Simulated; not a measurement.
AlSb (F-43m) under hydrostatic pressure: electron conductivity mass by PBEsol with spin-orbit coupling, rigid bands (plane waves, PAW). The unloaded cell, whose axes the loads refer to:

```yaml
crystal:
  lattice:
    - [0.00000, 3.07875, 3.07875]
    - [3.07875, 0.00000, 3.07875]
    - [3.07875, 3.07875, 0.00000]
  atoms:
    - { symbol: Al, position: [0.00000, 0.00000, 0.00000] }
    - { symbol: Sb, position: [0.75000, 0.75000, 0.75000] }
```

| hydrostatic pressure (GPa) | volume per atom (Å³) | electron conductivity mass (mₑ) |
|---|---|---|
| -2 | 30.38 | ? |
| 0 | 29.18 | 0.365 |
| 2 | 28.19 | 0.361 |
| 5 | 26.98 | 0.352 |
| 10 | 25.42 | 0.336 |

### Question
Fit a straight line to ln(electron conductivity mass) against the load over the rows given, and predict the row at -2 GPa.

### Answer
The means are x̄ = 4.250 GPa and ȳ = -1.0404; Σ(x − x̄)(y − ȳ) = -0.4784 and Σ(x − x̄)² = 56.75, so the slope is -0.843 % per GPa, and the rows given lie within 0.33 % of the line. At -2 GPa the line gives 0.372 mₑ; the calculation gives 0.228 mₑ, 63 % from it, so the trend bends or changes character over this range.

Masses are for dilute carriers at 300 K, harmonic means over directions unless an axis is named. Stresses and pressures are the targets of the relaxation. The structure type is held at every load. Geometry: cell and atoms relaxed with PBEsol.
